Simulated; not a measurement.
Start from Fe in the hcp (Mg type) structure (space group P6_3/mmc, No. 194; not spin-polarised; relaxed with 0.1 eV smearing).

```yaml
crystal:
  lattice:
    - [2.42961, 0.00000, 0.00000]
    - [-1.21481, 2.10410, 0.00000]
    - [0.00000, 0.00000, 3.84381]
  atoms:
    - { symbol: Fe, position: [0.33333, 0.66667, 0.25000] }
    - { symbol: Fe, position: [0.66667, 0.33333, 0.75000] }
```

Cartesian axes are those of the cell as printed.

Level of theory: PBEsol, no spin-orbit coupling.

One change was made to it. Results:

| quantity | base | after |
|---|---|---|
| pressure | 0.0 GPa | -36.6 GPa |
| energy relative to the base (free energy F) | 0 meV/atom | +0.240 eV/atom |
| shortest interatomic distance | 2.379 Å | 2.516 Å |
| band gap | zero | zero |

Task: Which of these changes matches the shifts?
(A) isotropic strain +5.75 %
(B) 5 GPa uniaxial compression along x
(C) biaxial strain +3.74 %, plane normal [001]

Result: A, isotropic strain +5.75 %. For comparison, the shortest interatomic distance in the other runs: biaxial strain +3.74 %, plane normal [001] gives 2.383 Å; 5 GPa uniaxial compression along x gives 2.378 Å.

Only the symmetry that the load breaks is released, and stability is untested. The cell may lie outside the range where this phase exists. Starting moments died away for the base; a magnetic solution may still exist. No spin polarisation for Fe. This is not the ambient-pressure structure of Fe.
